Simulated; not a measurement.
## Defect calculation: O vacancy + Al on the Zr site + Al on the Zr site in metastable tetragonal ZrO2

Computed with PBE, PAW (plane waves to 420 eV). The supercell holds 96 host sites (2×2×2 repeats of the unit cell), with a 2×2×2 shifted k-point sampling for the final energies. Sites at the start: the O site; Zr 2.08 Å away; Zr 2.08 Å away. Charged cells carry a point-charge image correction with potential alignment at far atoms. Dielectric constants: PBE linear response of the host. Finite-size and sampling errors can reach tenths of an eV here.  Spin–orbit coupling is left out. Each state is the lowest found from its start.

Formation energies E_f are given with the Fermi level at the valence-band maximum. Chemical conditions: O-rich (Δμ(O) = 0.00 eV, Δμ(Zr) = -10.15 eV, Δμ(Al) = -7.45 eV, bounded by corundum; only phases computed here count, gases as isolated molecules at 0 K); Zr-rich (Δμ(O) = -5.08 eV, Δμ(Zr) = 0.00 eV, Δμ(Al) = -1.08 eV, bounded by Zr4Al3 (P6/mmm); only phases computed here count, gases as isolated molecules at 0 K). Reference phases: Al: fcc Al, O: O2 molecule in a box, Zr: hcp Zr.

The name describes the start; the neighbours show where the atoms ended.

Charges from +1 to −1 were run; one beyond them could lie lower near a band edge.

```json
[
 {"charge": "+1†", "moment (μB)": "1.0", "largest move off a lattice site (Å)": "0.94", "neighbours of the last Al atom of the defect at the end (Å)": "O 1.81, O 1.87, O 1.87, O 1.88, O 1.90", "image correction with alignment (eV)": "-0.60", "E_f, O-rich (eV)": "–", "E_f, Zr-rich (eV)": "–"},
 {"charge": "0", "moment (μB)": "not spin-polarised", "largest move off a lattice site (Å)": "0.89", "neighbours of the last Al atom of the defect at the end (Å)": "O 1.81, O 1.87, O 1.88, O 1.90, O 1.90, O 3.00", "image correction with alignment (eV)": "0.00", "E_f, O-rich (eV)": "2.00", "E_f, Zr-rich (eV)": "4.50"},
 {"charge": "−1†", "moment (μB)": "1.0", "largest move off a lattice site (Å)": "0.95", "neighbours of the last Al atom of the defect at the end (Å)": "O 1.81, O 1.86, O 1.87, O 1.87, O 1.92", "image correction with alignment (eV)": "0.53", "E_f, O-rich (eV)": "–", "E_f, Zr-rich (eV)": "–"}
]
```

† Not settled in this cell, so no level is given: charge +1: a large or scattered potential alignment; charge −1: carriers not clearly localised, a large or scattered potential alignment.

Flagged in the runs: a doubtful potential alignment, a host whose relaxation on this sampling wasn't shown to rest, a strain field that reaches the edge of the cell.

All states together cost roughly 14 core-hours.
